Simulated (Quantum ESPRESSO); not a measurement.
Quantum ESPRESSO is run on Mg₁₄BiSb (P1, 16 atoms in the cell), and the run fails. The aim is a self-consistent single point with DFT, PBEsol, plane waves, SSSP 1.1.2 efficiency (PBE) pseudopotentials.

Cell that was meant: a = 6.4776 Å, b = 6.4776 Å, c = 10.3135 Å, α = 90.00°, β = 90.00°, γ = 120.00°.

Part of the input:

```fortran
    occupations = 'smearing',
    smearing = 'fd',
    degauss = 0.0073499,
    input_dft = 'XC-000I-000I-101L-130L-000I-000I',
/
&electrons
    conv_thr = 1.0d-10,
```

Output (repeated stretches shortened):

```
     file Mg.pbe-n-kjpaw_psl.0.3.0.UPF: wavefunction(s)  3S renormalized

 %%%%%%%%%%%%%%%%%%%%%%%%%%%%%%%%%%%%%%%%%%%%%%%%%%%%%%%%%%%%%%%%%%%%%%%%%%%%%%
     Error in routine matching_shortIDs (1):
     libxc needed for this functional, but it is not linked
 %%%%%%%%%%%%%%%%%%%%%%%%%%%%%%%%%%%%%%%%%%%%%%%%%%%%%%%%%%%%%%%%%%%%%%%%%%%%%%

     stopping ...
```

Read the log: what does the program object to, and what is the fix?

The fault is a functional that needs a library missing from this build. The string asks for Libxc's versions of PBE exchange (101L) and PBE correlation (130L), and this build has no Libxc. To fix it, use the built-in PBEsol. A build with Libxc would accept the string, but would run PBE instead of the PBEsol that was meant. The program stopped before any SCF iteration.

An input that runs soundly differs in these lines (not the only fix; some lines may just follow from the change or write a value another way):
```diff
-    input_dft = 'XC-000I-000I-101L-130L-000I-000I',
+    input_dft = 'pbesol',
```

With that input, the run converged in 18 iterations: free energy E − TS -11264.6675 eV; Fermi level (on the code's own zero) 5.05 eV; pressure -0.39 GPa; largest force (vector length) 0.846 eV/Å (DFT, PBEsol, plane waves, SSSP 1.1.2 efficiency (PBE) pseudopotentials).

On the sound input: the starting cell comes from a database of computed structures (which also holds hypothetical and non-ambient phases and stackings), without a prior relaxation at this level. Its atoms were displaced at random from the sites of space group no. 187. The run gives no clean gap (levels at the Fermi energy touch, overlap or are partly filled at this smearing), which alone does not show that the compound is a metal.
